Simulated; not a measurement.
# Response to strain in HfO2

Start from HfO$_{2}$ in the fluorite structure (space group Fm-3m, No. 225; a = 5.098 Å). Axes: x, y, z lie along the cube axes.

Strains are applied to the cell, with its other strains held at zero, and any free atomic positions relax.

The values are results of PBE (plane waves to 420 eV, PAW, scalar-relativistic without spin-orbit coupling), not measurements.

Notes on the quantities. energy relative to the base: free energy F.

```tsv
case	energy relative to the base	gap character	electron mass	band gap
base	0 meV/atom	–	1.2 mₑ along k, 0.74 mₑ across (at X)	3.75 eV
uniaxial strain ε_zz = −2.50 %	+12 meV/atom	indirect, M → Γ	1.7 mₑ along z, 0.58 mₑ across (at Γ)	3.58 eV
uniaxial strain ε_zz = −2.00 %	+7.8 meV/atom	indirect, M → X	1.2 mₑ along k, 0.72 mₑ across (at X)	3.63 eV
uniaxial strain ε_zz = −1.50 %	+4.3 meV/atom	–	1.2 mₑ along k, 0.73 mₑ across (at X)	[?]
uniaxial strain ε_zz = −1.00 %	+1.9 meV/atom	–	1.2 mₑ along k, 0.73 mₑ across (at X)	3.70 eV
uniaxial strain ε_zz = −0.50 %	+0.5 meV/atom	–	1.2 mₑ along k, 0.74 mₑ across (at X)	3.72 eV
uniaxial strain ε_zz = +0.50 %	+0.5 meV/atom	direct at X	1.2 mₑ along k, 0.75 mₑ across (at X)	3.71 eV
uniaxial strain ε_zz = +1.50 %	+4.2 meV/atom	direct at X	1.2 mₑ along k, 0.76 mₑ across (at X)	3.65 eV
uniaxial strain ε_zz = +2.00 %	+7.3 meV/atom	–	0.46 mₑ along z, 1.2 mₑ across (at Γ)	[?]
uniaxial strain ε_zz = +2.50 %	+11 meV/atom	indirect, X → Γ	0.44 mₑ along z, 1.2 mₑ across (at Γ)	3.54 eV
```

Q: Fill in the withheld entries from the trend.

A: 
- uniaxial strain ε_zz = −1.50 %, band gap: 3.67 eV
- uniaxial strain ε_zz = +2.00 %, band gap: 3.61 eV

Spin-orbit coupling, missing from the scalar runs, can matter with Hf. Masses are band curvatures over ±0.01 Å⁻¹ around the edge. Along k means along the line from Γ to the band edge. Whether these cells are dynamically stable was not tested. This is not the structure that HfO2 has at room temperature and ambient pressure. Labels are those of the standard path for the cell's own space group.

The program is a first-principles code.
